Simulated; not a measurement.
Output of an unnamed-code run (abridged):

```
WARN the atoms were moved onto the symmetric positions of the space group found under crystal.symmetry.tolerance 1.0e-5 (fractional …
WARN output.stress: scf.convergence.dr2_threshold = 1e-7 eV (the SCF's general default) is looser than the 4e-10 eV advised for a printed stress (1e-10 eV for …
WARN output.stress: scf.exx.energy_threshold = 1e-6 eV is looser than the 4e-8 eV advised for a stress under a hybrid functional (1e-8 eV for each atom of the …
WARN dft: RAYON_NUM_THREADS=1 ignored (pool sized by the plan → 1); use --threads N
Pseudopotentials: kind: paw
Pseudopotential: B, paw, valence charge 3
Pseudopotential: As, paw, valence charge 15
Crystal: 4 atoms, lattice volume = 55.859 Å³
Basis set: ecut = 420 eV, 1099 PW (Γ), exchange–correlation on 48×48×80 points (8 copies of the dense FFT grid, shifted against one another)
Bands: 22, of which v1, the nominal top of the filled ones, is band 18 counted from 1 (17 counted from 0)
Symmetry: 12 space group operations
Space group: P63mc (ITA 186), of the structure as read, at distance tolerance 3.8e-5 Å
k-points: 14 of 108 (time reversal used)
PAW frozen core: B, regenerated for the run's functional, and the local potential with it
PAW frozen core: As, regenerated for the run's functional, and the local potential with it
Initial density: superposition of atomic densities (neutral atoms: chi_scale 0, normalization atom), corrected by the library's trained network
Initial wavefunctions: pseudopotential atomic-orbital guess
Eigensolver: davidson
Functional: x = pbe(κ = 0.804, μ = 0.2195149727645171), c = pbe(β = 0.06672455060314922), warm-up for x = pbe(κ = 0.804, μ = 0.2195149727645171) + 0.25 (exact − pbe) at short range (hse, ω = 0.20786987370883472 Å⁻¹), c = pbe(β = [...]
   [... inner SCF lines left out ...]
SCF 1 stopped early in 3 iterations: F = -10024.142684 eV  dr2 = 3.33e-5
Functional: x = pbe(κ = 0.804, μ = 0.2195149727645171) + 0.25 (exact − pbe) at short range (hse, ω = 0.20786987370883472 Å⁻¹), c = pbe(β = 0.06672455060314922); HSE06 as pw.x's `hse` composes it (authors' and Libxc's form: `xc: wpbeh`)
Exchange kernel: α = 0.2500, screened, ω = 0.2079 Å⁻¹, Wigner–Seitz truncation, v(0) = 1042.9402 eV·Å³, q-mesh 6×6×3, nearest image of the exchange supercell L = 16.83 Å, pair-density grid 15×15×24, without the augmentation charges, whose exchange [...]
SCF 2 stopped early in 6 iterations: F = -10026.900530 eV  dr2 = 2.53e-6
hybrid outer 1: dexx = +9.974e-3 eV, tail = 1.05e-4 eV
Exchange kernel: α = 0.2500, screened, ω = 0.2079 Å⁻¹, Wigner–Seitz truncation, v(0) = 1042.9402 eV·Å³, q-mesh 6×6×3, nearest image of the exchange supercell L = 16.83 Å, pair-density grid 15×15×24, without the augmentation charges, whose exchange [...]
SCF 3 converged in 5 iterations: F = -10026.900935 eV  dr2 = 4.06e-10
hybrid outer 2: dexx = +3.923e-7 eV, tail = 1.97e-8 eV, Δε = 2.19e-3 eV (about 7.24e-5 eV left of the loop's levels), ΔF = 3.52e-4 eV/Å (tail 1.64e-4)
hybrid SCF converged: 2 outer / 11 inner (+3 warm-up), last move |dexx| = 3.92e-7 eV, tail = 1.97e-8 eV
Stability not checked (fock_operator)
Free energy (F): -10026.900935 eV
Frozen-core exchange: fock
Harris-Foulkes:  -10026.900935 eV  (|F-HF|=4.18e-11)
Internal energy: -10026.900935 eV  (E = F + TS)
E sigma→0 (E₀):  -10026.900935 eV
Fermi energy:    11.500142 eV
--- Per-component energies (eV) ---
  E_band       = -526.003432
  E_kinetic    = 299.933712
  E_local      = -3433.737016  (includes V_loc(G=0)·N_el)
  E_nonlocal   = -1317.626399
  E_hartree    = 1899.777122
  E_xc         = -180.039725
  E_vxc        = -188.632951  (∫ρ·V_xc dr)
  E_exx        = -133.191197  (= α·E_x^exact, valence–valence)
  E_paw        = -3739.117665  (= ΣΔE_a)
  E_vpaw       = 580.886471  (= ΣTr[D̂ρ^β])
  E_aug_tail   = 0.000013  (compensation charges beyond the density's cutoff)
  E_ewald      = -3421.354178
  E_core_change = -1.545601  (= ΣΔE_core)
  E_smearing   = -0.000000  (= −TS)
  E_closure    = -0.000000  (closes the sum)
  Σ components = -10026.900935   (vs F -10026.900935, Δ=0.00e0)
--- Forces (eV/Å), atoms counted from 1 ---
  atom   1  B      0.00000000    -0.00000000     0.01573393
  atom   2  B     -0.00000000     0.00000000     0.01573393
  atom   3  As    -0.00000000     0.00000000    -0.01571573
  atom   4  As     0.00000000    -0.00000000    -0.01571573
  max |Σ_I F_I| component: 3.64e-5 eV/Å
--- Stress (GPa, compression-positive) ---
       -3.915132       0.000000       0.000000
        0.000000      -3.915132       0.000000
        0.000000       0.000000      -4.015934
  P = ⅓ Tr σ = -3.9487 GPa (-39.487 kbar)
  The stress holds the Pulay correction. Without it, at fixed plane waves, as pw.x and ABINIT print it: P = -4.0410 GPa
--- Band table (eV; the first three rows and the last of 14) ---
  k-point 0: bands = ["-28.9232", "-28.9201", "-28.9178", "-28.9178", "-28.9145", "-28.9145", "-28.8979", "-28.8979", "-28.8935", "-28.8935", "-6.3712", "-3.3362", "0.8343", "8.3667", "8.3667", "10.2356", "10.6011", "10.6011", "13.4633", "14.1194", [...]
  k-point 1: bands = ["-28.9225", "-28.9209", "-28.9171", "-28.9171", "-28.9154", "-28.9154", "-28.8967", "-28.8967", "-28.8945", "-28.8945", "-5.8900", "-4.5467", "3.0288", "7.1186", "8.7763", "8.7763", "9.8279", "9.8279", "13.8093", "14.6742", [...]
  k-point 2: bands = ["-28.9219", "-28.9199", "-28.9177", "-28.9163", "-28.9136", "-28.9123", "-28.8984", "-28.8971", "-28.8944", "-28.8927", "-5.9322", "-2.9406", "1.1739", "5.9641", "7.5710", "8.2862", "9.5234", "9.8565", "13.3809", "14.9302", [...]
  k-point 13: bands = ["-28.9186", "-28.9186", "-28.9139", "-28.9109", "-28.9109", "-28.9103", "-28.8954", "-28.8950", "-28.8950", "-28.8937", "-2.1237", "-2.1237", "1.4705", "1.4705", "3.5597", "4.8107", "7.0530", "7.0530", "14.5614", "14.8785", [...]
```

The structure:

```
CELL_PARAMETERS angstrom
      3.39093     0.00000     0.00000
     -1.69546     2.93663     0.00000
      0.00000     0.00000     5.60955
ATOMIC_POSITIONS crystal
  B  0.33333 0.66667 0.37468
  B  0.66667 0.33333 0.87468
  As 0.33333 0.66667 0.00032
  As 0.66667 0.33333 0.50032
```

Task: Reconstruct the input of this run.

Result: Other spellings and defaults could give the same log, and not every line can be read from it. The input that was run (DFT, HSE06, plane waves, default PAW files made with PBE):

Unnamed-code input:
```yaml
crystal:
  lattice:
    - [3.390930, 0.000000, 0.000000]
    - [-1.695465, 2.936632, 0.000000]
    - [0.000000, 0.000000, 5.609550]
  atoms:
    - { symbol: B, position_ang: [-0.000002, 1.957756, 2.101786] }
    - { symbol: B, position_ang: [1.695467, 0.978876, 4.906561] }
    - { symbol: As, position_ang: [-0.000002, 1.957756, 0.001795] }
    - { symbol: As, position_ang: [1.695467, 0.978876, 2.806570] }
basis:
  ecutwfc: 420.0
kpoints:
  mp_grid: { grid: [6, 6, 3] }
hamiltonian:
  xc: hse06
  pseudopotentials: { kind: paw }
scf:
  occupations: { method: gaussian, width: 0.01 }
output:
  forces: true
  eigenvalues: true
  stress: true
```

The starting cell comes from a database of computed structures (which also holds hypothetical and non-ambient phases and stackings), without a prior relaxation at this level. With a pressure of about -4 GPa the cell is away from its equilibrium volume at this level. The unnamed code's pressure includes its estimate of the finite-basis (Pulay) stress.

The unnamed code is an electronic-structure program.
